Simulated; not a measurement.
Surface: Si(100) 2x1 dimer surface, one row of 4 dimers, 5 layers, bottom layer H-capped and fixed, every top atom capped by H; cell 7.7 x 15.3 Å; two neighbouring H replaced by SH; about 5 Å thick over the host's atoms, 24 atoms held; the lower dihydride is canted and the layers over it are shifted sideways by a few tenths of an Å, alike in all states. Level of theory: PBE-D3(BJ) (plane waves to 420 eV, PAW). Sampling: 2x1x1 k points. The slab states were run without spin polarisation. No spin-orbit coupling. Results hold for this slab, coverage and mesh. All energies are electronic energies at 0 K, without vibrations. Each state was relaxed from one prepared geometry.

End state of this step: the surface fragment of SnMe4 exchanges a second ligand with a neighbouring S-H group. Atoms near the product:

| atom | x (Å) | y (Å) | z (Å) |
|---|---|---|---|
| S(62) | -2.800 | 8.409 | 9.600 |
| S(64) | 0.914 | 8.392 | 9.620 |
| H(65) | -1.097 | 6.973 | 11.614 |
| Sn(a0) | 2.900 | 7.831 | 10.932 |
| C(a5) | 2.922 | 9.131 | 12.655 |
| H(a6) | 2.069 | 8.895 | 13.303 |
| H(a7) | 3.858 | 8.978 | 13.206 |
| H(a8) | 2.856 | 10.169 | 12.315 |
| C(a9) | -0.910 | 6.784 | 12.676 |
| H(a10) | -1.859 | 6.755 | 13.225 |
| H(a11) | -0.398 | 5.823 | 12.794 |
| H(a12) | -0.286 | 7.588 | 13.083 |
| C(a13) | 2.923 | 5.737 | 11.455 |
| H(a14) | 2.217 | 5.574 | 12.277 |
| H(a15) | 2.630 | 5.137 | 10.589 |
| H(a16) | 3.938 | 5.466 | 11.769 |

What energy does it take to move CH4 into the gas, one a cell, with the surface relaxed behind it, and what are its closest contacts before it leaves?

0.18 eV. Its closest contacts to the rest of the cell: H(a11)...H(a14) 2.68 Å, H(a10)...H(a16) 2.70 Å, H(a12)...H(a6) 2.70 Å.

Here SnMe4 is tetramethyltin.
